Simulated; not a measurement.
Some atoms of an NVE trajectory of MoSe2 (2H layers), cell Mo32Se64, started from the crystal [in the run: it stayed crystalline; mean temperature 701 K (target 700 K); density 6.90 g/cm³]; time step 3.0 fs, velocity Verlet. Computed with PBE + D3(BJ), large-core Se (plane waves, PAW). On the run's last frame a denser k-mesh moved the forces by 0.027 eV/Å rms, the static pressure by -0.39 GPa and the free energy by -17 meV/atom, which is about how far such values are converged.

```csv
atom,mass (u),x y z (Å),v (Å/fs),F (eV/Å)
Se16,78.971,1.74647 6.63510 1.56246,-0.002002 -0.002205 0.002361,-0.4575 0.0461 0.9237
Mo21,95.950,1.67747 6.73401 9.59725,0.000063 0.002978 -0.001069,-0.6610 -0.4617 1.8454
Se25,78.971,5.00821 1.00812 4.99303,-0.001112 0.002474 0.001631,-0.9157 -1.3098 0.7603
Se31,78.971,5.04860 4.94688 8.04929,0.001907 0.001815 0.005866,-0.6843 -1.2999 1.0851
Mo60,95.950,8.27834 4.80445 3.27322,-0.000967 -0.003421 -0.001680,-1.0262 -0.0304 -0.4600
Se66,78.971,8.26902 10.60026 11.51830,-0.002169 0.004021 0.005736,-0.6137 0.2839 -0.8146
```

Problem. Give their positions one step later.

Solution. x' = x + vΔt + FΔt²/(2m), with 1 eV/(Å·u) = 0.0096485 Å/fs².
```csv
atom,x' y' z' (Å)
Se16,1.74021 6.62851 1.57005
Mo21,1.67736 6.74274 9.59487
Se25,5.00437 1.01482 4.99834
Se31,5.05395 4.95161 8.06749
Mo60,8.27498 4.79418 3.26797
Se66,8.26218 10.61248 11.53506
```
